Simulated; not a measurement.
## Amorphous Si24O49Li2

Preparation: random packing, a CHGNet melt and quench, and a DFT relaxation. O atoms were pushed apart under 1.9 Å during the dynamics, to hinder bonds among them. The hot cell started wider than the set density and was brought back towards it in steps. It is the lowest in DFT energy of 2 quenches. It is a model cell: composition and starting density were chosen by hand, and all elements were melted together. No dispersion term was used.

Methods: PBE, scalar-relativistic without spin-orbit coupling; r2SCAN, scalar-relativistic without spin-orbit coupling; HSE06, scalar-relativistic without spin-orbit coupling. Geometry, pressure, stress and energy are those of the PBE run. Its sampling: a 2×2×2 Γ-centred mesh; Fermi-Dirac width 0.02 eV; no spin polarisation. Other functionals are single points at the zone centre (r2SCAN at 500 eV; exact exchange cut at the cell's faces), free to take moments where seeds were set. At PBE the levels at the filled edge of the gap are localised (band-tail or defect states), and the nearest spread-out levels lie 5.1 eV apart at the zone centre.

* **Number of atoms in the cell**: 75
* **Density (volume relaxed, without dispersion)**: 2.20 g/cm³
* **Volume per atom**: 100.0 bohr^3
* **Pressure on a 2×2×2 Γ-centred mesh**: -0.01 GPa
* **Largest force and stress component on that mesh (the relaxation ran on the zone centre alone)**: 0.03 eV/Å and 1.9 GPa
* **Energy relative to alpha cristobalite + Li2O (Fm-3m) (lowest mix at this level among the phases computed, not always the ambient ones)**: 0.095 eV/atom
* **Level gap on a 2×2×2 Γ-centred mesh (PBE)**: 3.50 eV
* **Level gap at the zone centre (PBE)**: 3.49 eV
* **Level gap at the zone centre (r2SCAN)**: 4.12 eV
* **Level gap at the zone centre (HSE06)**: 5.16 eV

Bonds are counted up to Si-Si 2.60 Å, Si-O 1.90 Å, Si-Li 2.65 Å, O-O 1.58 Å, O-Li 2.33 Å, Li-Li 2.86 Å. Two cations that share two anions don't count as bonded, nor two that share one unless they lie closer than Si-Si 2.38 Å, Si-Li 2.58 Å, Li-Li 2.78 Å.

* **Mean coordination of Si by anions**: 4.00 (24 with 4)
* **Mean coordination of O**: 2.04 (47 with 2, 2 with 3)
* **Mean coordination of Li by anions**: 2.00 (2 with 2)
* **Mean Si-O bond**: 1.638 Å (spread 0.024 Å, 96 counted)
* **Mean O-Li bond**: 1.840 Å (spread 0.085 Å, 4 counted)

Its density started from a set value of 2.20 g/cm³. The quench (nominally 400 K/ps over its main leg) was far faster than any real one, so the model tends to hold more defects than a real film. Values belong to this one cell and scatter from quench to quench. The volume was free in the relaxation, at fixed shape. Stress components on the final sampling reach 1.9 GPa.
